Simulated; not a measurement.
**Worked sum: energy of the reaction between neutral defects in AlN (wurtzite, P6₃mc)**

Subject: the energy of the reaction between neutral defects in AlN (wurtzite, P6₃mc). Reaction: cell B + Al (fcc) → cell A. A negative value means that the right-hand side lies lower.

A: a supercell of 72 sites of AlN (wurtzite, P6₃mc) with Sc off the lattice sites (6 N at 2.15–2.37 Å and 6 Al at 2.30–2.47 Å); an odd number of electrons; spin state with PBE: net moment 2.9 μB a cell.

B: a supercell of 72 sites of AlN (wurtzite, P6₃mc) with Sc on an Al site (4 N at 2.04–2.08 Å); spin state with PBE: run without spin.

Setting: static, neutral cells (PAW) whose structures rest at the PBE level. The program runs with its default PAW set. Other levels take these structures. The lattices are those relaxed with PBE, so at other levels the solids can be strained, which adds to the spread. Larger cells are relaxed from a start prepared with the learned potential CHGNet, on a coarser mesh till forces fall under 0.03 eV/Å, which some starts already meet. A dispersion term (D3(BJ), or D4 for r2SCAN) was computed beside these levels and is taken off wherever the name lacks it. No search over spin orders was made beyond those shown. Cell B has symmetry P3m1 within 0.02 Å and got no random move, so less symmetric positions, which may lie lower, weren't tried.

Total energies of the cells in eV, at zero smearing width. They compare only within one column; the weights balance every element.

```
cell          atoms  weight        r2SCAN        PBEsol
------------  -----  ------  ------------  ------------
A: AlN:Sc_i      73      +1  -35556.11976  -34716.88560
B: AlN:Sc_Al     72      −1  -35025.40083  -34201.23580
Al (fcc)          1      −1    -540.40590    -524.54786
```

r2SCAN: (-35556.11976) − (-35025.40083) − (-540.40590) = 9.687 eV.

PBEsol: (-34716.88560) − (-34201.23580) − (-524.54786) = 8.898 eV.

What follows from the r2SCAN value: Per mole of the reaction as written, 9.687 eV × 96.485 = 934.7 kJ.
